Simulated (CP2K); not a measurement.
Short convergence ladders for a (110) slab of ZnS (cut from a parent of space group no. 216; 8 atoms in the cell)

```xyz
8
Lattice="5.4371 0.0000 0.0000 0.0000 3.8446 0.0000 0.0000 0.0000 19.7669" Properties=species:S:1:pos:R:3 pbc="T T T"
S      1.3593     0.9611     7.0000
S      4.0778     2.8834     8.9223
S      1.3593     0.9611    10.8446
S      4.0778     2.8834    12.7669
Zn     0.0000     0.9611     8.9223
Zn     2.7185     2.8834     7.0000
Zn     0.0000     0.9611    12.7669
Zn     2.7185     2.8834    10.8446
```

Base method: PBE, GPW, DZVP-MOLOPT-SR-GTH basis, GTH-PBE potentials (GTH_POTENTIALS) run with CP2K.

Base settings: CUTOFF = 600 Ry; REL_CUTOFF = 40 Ry; SMEAR/METHOD = FERMI_DIRAC; ELECTRONIC_TEMPERATURE = 232.09 K; KPOINTS/SCHEME = MONKHORST-PACK 2 3 1; GAMMA_CENTERED = T; XC_FUNCTIONAL = PBE; S/BASIS_SET = DZVP-MOLOPT-SR-GTH-q6; S/POTENTIAL = GTH-PBE-q6; Zn/BASIS_SET = DZVP-MOLOPT-SR-GTH-q12.

Core times come from one kind of shared machine, to one figure; runs under 30 s give none.

**The vacuum**

The mesh stays at the base's, so the ladder's end is converged at best in this setting alone.

Only quantities that move along the ladder and can be compared are tabulated; forces are left out, as grid noise moves with the cell; the gap is left out on so coarse a mesh.

| vacuum between outermost atoms (Å) | free energy less the last step's (meV/atom) | core time / last (rough) |
|---|---|---|
| 3.0 | -45.16 | 0.3 |
| 5.0 | -1.70 | 0.4 |
| 7.0 | -0.01 | 0.5 |
| 10.0 | 0.40 | 0.5 |
| 14.0 | 0.26 | 0.5 |
| 30.0 | 0.00 | 1 |

Smallest vacuum between outermost atoms (Å) that holds the free energy within 1 meV/atom of the last step, with all finer ones: 7.0; the step before is off by 1.7 meV/atom.

**The k-point mesh**

Only quantities that move along the ladder and can be compared are tabulated.

```tsv
KPOINTS/SCHEME	free energy less the last step's (meV/atom)	largest difference of a force vector from the last step's (eV/Å)
MONKHORST-PACK 1 2 1	127.37	0.391
MONKHORST-PACK 2 3 1	21.40	0.031
MONKHORST-PACK 3 4 1	4.96	0.009
MONKHORST-PACK 5 6 1	0.39	0.001
MONKHORST-PACK 12 16 1	0.00	0.000
```

Coarsest KPOINTS/SCHEME that holds the forces within 0.005 eV/Å of the last step, with all finer ones: MONKHORST-PACK 5 6 1; the step before is off by 0.009 eV/Å.

Coarsest KPOINTS/SCHEME that holds the free energy within 2 meV/atom of the last step, with all finer ones: MONKHORST-PACK 5 6 1; the step before is off by 5.0 meV/atom.

**The cutoff of the density grid**

The mesh stays at the base's, so the ladder's end is converged at best in this setting alone.

Only quantities that move along the ladder and can be compared are tabulated; the gap is left out on so coarse a mesh.

| CUTOFF | free energy less the last step's (meV/atom) | largest difference of a force vector from the last step's (eV/Å) | core time / last (rough) |
|---|---|---|---|
| 300 Ry | -18.30 | 0.864 | 0.3 |
| 360 Ry | -14.50 | 1.343 | 0.4 |
| 420 Ry | -1.08 | 0.222 | 0.5 |
| 600 Ry | 0.28 | 0.078 | 0.6 |
| 720 Ry | 0.00 | 0.000 | 1 |

Coarsest CUTOFF that holds the free energy within 2 meV/atom of the last step, with all finer ones: 420 Ry; the step before is off by 14 meV/atom.

Coarsest CUTOFF that holds the forces within 0.02 eV/Å: not settled: the last two steps still differ by 0.078 eV/Å, over half the tolerance, so the ladder does not show it.

On the base run: the starting cell has typed, rounded lattice constants, without a prior relaxation at this level. The slab is cut from that crystal, and its faces are unrelaxed. Its lattice was rescaled by up to half a per cent. Spin polarisation is off, though cut faces can carry moments; a gap of a slab can lie between surface states. Values carry the incompleteness of an atom-centred basis. In the base run, forces exceed 1 eV/Å.

Left out of this page: 1 run of the series stopped by limits of time or memory; 1 run of the series outside the window shown, repeating another row's setting, or not comparable.
